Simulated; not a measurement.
A run: ZnCu2SnS4 with a change (uniaxial strain ε_xx = +2.25 %); PBE (plane waves to 420 eV, PAW, scalar-relativistic without spin-orbit coupling).

Input:

Input:
```yaml
crystal:
  lattice:
    - [-2.7956535664, 2.7341355173, 5.467513566]
    - [2.7956535664, -2.7341355173, 5.467513566]
    - [2.7956535664, 2.7341355173, -5.467513566]
  atoms:
    - { symbol: Cu, position: [0, 0, 0] }
    - { symbol: Cu, position: [0.75, 0.25, 0.5] }
    - { symbol: Zn, position: [0.25, 0.75, 0.5] }
    - { symbol: Sn, position: [0.5, 0.5, 0] }
    - { symbol: S, position: [0.3710565214, 0.8956811711, 0.0079452171] }
    - { symbol: S, position: [0.1043188289, 0.112264046, 0.4753753503] }
    - { symbol: S, position: [0.887735954, 0.3631113043, 0.9920547829] }
    - { symbol: S, position: [0.6368886957, 0.6289434786, 0.5246246497] }
basis: { ecutwfc: 420, ecutrho_ratio: 4, xc_grid: 2, fft_grid_basis: typed }
kpoints: { mp_grid: { grid: [9, 9, 9] } }
hamiltonian:
  xc: pbe
  dispersion: none
  pseudopotentials: { kind: paw }
scf: { occupations: { method: fermi_dirac, width: 0.05 }, convergence: { dr2_threshold: 0.0000000008 } }
relax: { f_tol: 0.005, max_steps: 50 }
output: { forces: true, stress: true }
checkpoint: { write: state.ck, write_every: 1000 }
```

Output (explanatory and most iteration lines left out):

```
Relaxation: its limit of steps is 50 (relax.max_steps)
Pseudopotential: Cu, paw, valence charge 19
Pseudopotential: Zn, paw, valence charge 12
Pseudopotential: Sn, paw, valence charge 14
Pseudopotential: S, paw, valence charge 6
Crystal: 8 atoms, lattice volume = 167.168 Å³
Basis set: ecut = 420 eV, 3279 PW (Γ), exchange–correlation on 90×90×90 points (8 copies of the dense FFT grid, shifted against one another)
Bands: 53, of which v1, the nominal top of the filled ones, is band 44 counted from 1 (43 counted from 0)
Symmetry: 2 space group operations
Space group: C2 (ITA 5), of the structure as read, at distance tolerance 5.5e-5 Å
k-points: 205 of 729 (time reversal used)
Functional: x = pbe(κ = 0.804, μ = 0.2195149727645171), c = pbe(β = 0.06672455060314922)
SCF iter   1: F=—  HF=-26205.527731 eV  |F-HF|=—  |Δ(HF+E_count)|=         —  Δρ=1.33e-3  dr2=2.41e-3  ethr=1.77e-3  ⟨swp⟩=6.7  Hψ=44382  notcnv=0  defer=152
SCF iter   2: F=—  HF=-26205.528617 eV  |F-HF|=—  |Δ(HF+E_count)|=   8.86e-4  Δρ=1.52e-3  dr2=2.22e-3  ethr=2.73e-6  ⟨swp⟩=2.7  Hψ=21596  notcnv=0  defer=511
SCF 1 converged in 11 iterations: F = -26205.528439 eV  dr2 = 4.08e-10
relax step   1: F+E_penalty+E_count = -26205.52843853 eV  Δ(F+E_penalty+E_count) = +0.000e0 eV  max|allowed force component| = 6.301e-2 eV/Å  Δτ_max = 0.0000 Å  (11 SCF iters, accepted)
Crystal: 8 atoms, lattice volume = 167.168 Å³
SCF iter   1: F=—  HF=-26205.529137 eV  |F-HF|=—  |Δ(HF+E_count)|=         —  Δρ=5.06e-4  dr2=2.37e-4  ethr=2.65e-7  ⟨swp⟩=2.0  Hψ=32479  notcnv=0  defer=711
SCF iter   2: F=—  HF=-26205.529134 eV  |F-HF|=—  |Δ(HF+E_count)|=   2.84e-6  Δρ=3.89e-4  dr2=1.51e-4  ethr=2.65e-7  ⟨swp⟩=2.0  Hψ=18765  notcnv=0  defer=711
SCF 2 converged in 10 iterations: F = -26205.529154 eV  dr2 = 2.05e-10
relax step   2: F+E_penalty+E_count = -26205.52915416 eV  Δ(F+E_penalty+E_count) = -7.156e-4 eV  max|allowed force component| = 1.960e-2 eV/Å  Δτ_max = 0.0065 Å  (10 SCF iters, accepted)
Crystal: 8 atoms, lattice volume = 167.168 Å³
SCF iter   1: F=—  HF=-26205.529180 eV  |F-HF|=—  |Δ(HF+E_count)|=         —  Δρ=2.38e-4  dr2=5.61e-5  ethr=3.83e-7  ⟨swp⟩=2.1  Hψ=21604  notcnv=0  defer=704
SCF iter   2: F=—  HF=-26205.529204 eV  |F-HF|=—  |Δ(HF+E_count)|=   2.43e-5  Δρ=2.10e-4  dr2=4.65e-5  ethr=6.37e-8  ⟨swp⟩=2.0  Hψ=21526  notcnv=0  defer=704
SCF 3 converged in 9 iterations: F = -26205.529233 eV  dr2 = 9.82e-11
relax step   3: F+E_penalty+E_count = -26205.52923267 eV  Δ(F+E_penalty+E_count) = -7.851e-5 eV  max|allowed force component| = 3.033e-3 eV/Å  Δτ_max = 0.0025 Å  (9 SCF iters, accepted)
SCF converged after 9 iterations
Free energy (F): -26205.529233 eV
Internal energy: -26205.528478 eV  (E = F + TS)
E sigma→0 (E₀):  -26205.528856 eV
Entropy (-TS):   -0.000754 eV (-0.094 meV/atom)
Fermi energy:    7.641669 eV
--- Forces (eV/Å), atoms counted from 1 ---
  atom   1  Cu     0.00000000     0.00000000    -0.00028716
  atom   2  Cu     0.00000000     0.00000000    -0.00231089
  atom   3  Zn    -0.00000000     0.00000000     0.00129353
  atom   4  Sn     0.00000000     0.00000000    -0.00099417
  atom   5  S     -0.00100981     0.00016649     0.00297558
  atom   6  S     -0.00129051     0.00303301    -0.00182695
  atom   7  S      0.00100981    -0.00016649     0.00297558
  atom   8  S      0.00129051    -0.00303301    -0.00182695
--- Stress (GPa, compression-positive) ---
       -2.000007      -0.009433      -0.000000
       -0.009433      -1.162180       0.000000
       -0.000000       0.000000      -1.158789
  P = ⅓ Tr σ = -1.4403 GPa (-14.403 kbar)
--- Relaxed structure (3 steps of the walk, 3 accepted, 0 SCFs on fresh bases) ---
  atoms:
    - { symbol: Cu, position: [0.0001473701964885365, 0.00014737019648853653, 3.199826335359813e-20] }
    - { symbol: Cu, position: [0.7494665408635443, 0.2494665408635443, 0.5] }
    - { symbol: Zn, position: [0.25050978733229873, 0.7505097873322986, 0.49999999999999994] }
    - { symbol: Sn, position: [0.4998515846222362, 0.4998515846222362, -3.222520195105565e-20] }
    - { symbol: S, position: [0.37099719140241744, 0.8939873563078777, 0.006412157346770364] }
    - { symbol: S, position: [0.10433171351840362, 0.11336329418284091, 0.47624268107933676] }
    - { symbol: S, position: [0.8875751989611073, 0.3645850340556469, 0.9935878426532295] }
    - { symbol: S, position: [0.6371206131035043, 0.628089032439067, 0.5237573189206632] }
```

Stability against distortions was not tested. All final runs are without spin polarisation. The cell was made from ZnCu2SnS4 (space group I-4, No. 82) by this change: uniaxial strain ε_xx = +2.25 %.
